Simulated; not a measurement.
Hf3N4, response to strain

The reference is Hf$_{3}$N$_{4}$ (space group I-43d, No. 220).

```yaml
crystal:
  lattice:
    - [-3.36712, 3.36712, 3.36712]
    - [3.36712, -3.36712, 3.36712]
    - [3.36712, 3.36712, -3.36712]
  atoms:
    - { symbol: Hf, position: [0.87500, 0.25000, 0.12500] }
    - { symbol: Hf, position: [0.75000, 0.37500, 0.62500] }
    - { symbol: Hf, position: [0.62500, 0.75000, 0.37500] }
    - { symbol: Hf, position: [0.25000, 0.12500, 0.87500] }
    - { symbol: Hf, position: [0.12500, 0.87500, 0.25000] }
    - { symbol: Hf, position: [0.37500, 0.62500, 0.75000] }
    - { symbol: N, position: [0.50000, 0.00000, 0.63303] }
    - { symbol: N, position: [0.00000, 0.13303, 0.50000] }
    - { symbol: N, position: [0.86697, 0.86697, 0.86697] }
    - { symbol: N, position: [0.13303, 0.50000, 0.00000] }
    - { symbol: N, position: [0.00000, 0.63303, 0.50000] }
    - { symbol: N, position: [0.50000, 0.00000, 0.13303] }
    - { symbol: N, position: [0.63303, 0.50000, 0.00000] }
    - { symbol: N, position: [0.36697, 0.36697, 0.36697] }
```

Cartesian axes are those of the cell as printed.

Strains are applied to the cell and any free atomic positions relax.

All numbers come from PBE, scalar-relativistic without spin-orbit coupling.

Candidates:
(a) uniaxial strain ε_xx = +1.44 %
(b) strain tensor (xx, yy, zz, yz, xz, xy) = (+0.59, −1.61, −0.82, −1.28, −0.06, +1.00) %
(c) tensor shear ε_xy = +1.88 %

Notes on the quantities. energy relative to the base: free energy F.

Task: Order them by energy relative to the base, highest first.

Result: (b) strain tensor (xx, yy, zz, yz, xz, xy) = (+0.59, −1.61, −0.82, −1.28, −0.06, +1.00) % (+9.9 meV/atom), (c) tensor shear ε_xy = +1.88 % (+5.2 meV/atom), (a) uniaxial strain ε_xx = +1.44 % (+2.5 meV/atom)

Whether these cells are dynamically stable was not tested.
